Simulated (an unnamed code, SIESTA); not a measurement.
An unnamed-code input for a self-consistent single point of Rb₃Ge (I4/mmm, 4 atoms in the cell) (DFT, LDA (PW92), plane waves, PAW files made with PBE):

Unnamed-code input:
```yaml
crystal:
  lattice:
    - [-3.086438, 3.086438, 4.766243]
    - [3.086438, -3.086438, 4.766243]
    - [3.086438, 3.086438, -4.766243]
  atoms:
    - { symbol: Rb, position: [0.750000, 0.250000, 0.500000] }
    - { symbol: Rb, position: [0.250000, 0.750000, 0.500000] }
    - { symbol: Rb, position: [0.500000, 0.500000, 0.000000] }
    - { symbol: Ge, position: [0.000000, 0.000000, 0.000000] }
basis:
  ecutwfc: 420.0 eV
kpoints:
  mp_grid: { grid: [6, 6, 6] }
hamiltonian:
  xc: lda
  pseudopotentials: { paw: { folder: ./paw }, kind: paw }
scf:
  occupations: { method: fermi_dirac, width: 0.05 eV }
output:
  forces: true
  eigenvalues: true
  stress: true
```

Give the SIESTA input for the same structure, mesh, smearing and functional.

One input that does it (others would too):

```
# files in the folder: Rb.psml Ge.psml (PseudoDojo LDA standard)
SystemName  Rb3Ge
SystemLabel Rb3Ge

NumberOfAtoms                4
NumberOfSpecies              2
%block ChemicalSpeciesLabel
  1 37 Rb
  2 32 Ge
%endblock ChemicalSpeciesLabel
LatticeConstant              1.0 Bohr
%block LatticeVectors
    -5.832522521    5.832522521    9.006893913
     5.832522521   -5.832522521    9.006893913
     5.832522521    5.832522521   -9.006893913
%endblock LatticeVectors
AtomicCoordinatesFormat      Fractional
%block AtomicCoordinatesAndAtomicSpecies
     0.750000000    0.250000000    0.500000000  1
     0.250000000    0.750000000    0.500000000  1
     0.500000000    0.500000000    0.000000000  1
     0.000000000    0.000000000    0.000000000  2
%endblock AtomicCoordinatesAndAtomicSpecies

XC.functional                LDA
XC.authors                   PW92
PAO.BasisSize                TZP
PAO.EnergyShift              0.01 Ry
MeshCutoff                   400 Ry
%block kgrid.MonkhorstPack
    6   0   0  0.0
    0   6   0  0.0
    0   0   6  0.0
%endblock kgrid.MonkhorstPack
OccupationFunction           FD
ElectronicTemperature        50.0 meV

MaxSCFIterations             150
SCF.Mixer.Method             Broyden
SCF.Mixer.Weight             0.1
SCF.Mixer.History            8
SCF.DM.Tolerance             1.0E-05
Diag.ParallelOverK           true
WriteForces                  true
Charge.Mulliken              end
```

Basis settings and potentials, where a program has them, do not carry over. This input uses DFT, LDA PW92, numerical atomic orbitals TZP, PseudoDojo LDA standard norm-conserving potentials (rewritten from UPF to PSML). LDA parametrisations can differ slightly between programs. Both were run: pressure -1.22 GPa in the unnamed code and -0.32 in SIESTA. The unnamed code's pressure is the one without its finite-basis correction.

On SIESTA: the starting cell comes from a database of computed structures (which also holds hypothetical and non-ambient phases and stackings), without a prior relaxation at this level. Its lattice was rescaled by a random factor within 2.5 % of one. For this run, on top of that: lattice scaled by 0.98. Values carry the incompleteness of an atom-centred basis.

On the unnamed code: the starting cell comes from a database of computed structures (which also holds hypothetical and non-ambient phases and stackings), without a prior relaxation at this level. Its lattice was rescaled by a random factor within 2.5 % of one. For this run, on top of that: lattice scaled by 0.98.
